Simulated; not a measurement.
The parent structure is KTaO₃ in the cubic perovskite structure (space group Pm-3m, No. 221; a = 4.024 Å). Axes: x, y, z lie along the cube axes.

Level of theory: Kohn–Sham DFT with the PBE functional, run with PAW and 420 eV plane waves, scalar-relativistic without spin-orbit coupling.

Strains are applied to the cell and any free atomic positions relax; under biaxial strain the out-of-plane vector relaxes too.

One change was made to it. Results:

```json
[
 {"quantity": "energy relative to the base (free energy F)", "base": "0 meV/atom", "after": "+0.7 meV/atom"},
 {"quantity": "electron mass", "base": "–", "after": "0.49 mₑ out of plane, 0.38 mₑ in plane (at Γ)"},
 {"quantity": "band gap", "base": "2.16 eV", "after": "2.13 eV"}
]
```

Name the change that was made.
(A) biaxial strain +2.50 %, plane normal [111], relaxed out of plane
(B) biaxial strain +1.50 %, plane normal [111], relaxed out of plane
(C) biaxial strain +1.00 %, plane normal [111], relaxed out of plane
(D) biaxial strain +2.00 %, plane normal [111], relaxed out of plane
(E) biaxial strain +0.50 %, plane normal [111], relaxed out of plane

E, biaxial strain +0.50 %, plane normal [111], relaxed out of plane. For comparison, the energy relative to the base in the other runs: biaxial strain +1.50 %, plane normal [111], relaxed out of plane gives +6.3 meV/atom; biaxial strain +2.50 %, plane normal [111], relaxed out of plane gives +17 meV/atom; biaxial strain +2.00 %, plane normal [111], relaxed out of plane gives +11 meV/atom; biaxial strain +1.00 %, plane normal [111], relaxed out of plane gives +2.8 meV/atom.

Spin-orbit coupling, missing from the scalar runs, can matter with Ta. Masses are band curvatures over ±0.01 Å⁻¹ around the edge. No phonon test of stability was made.
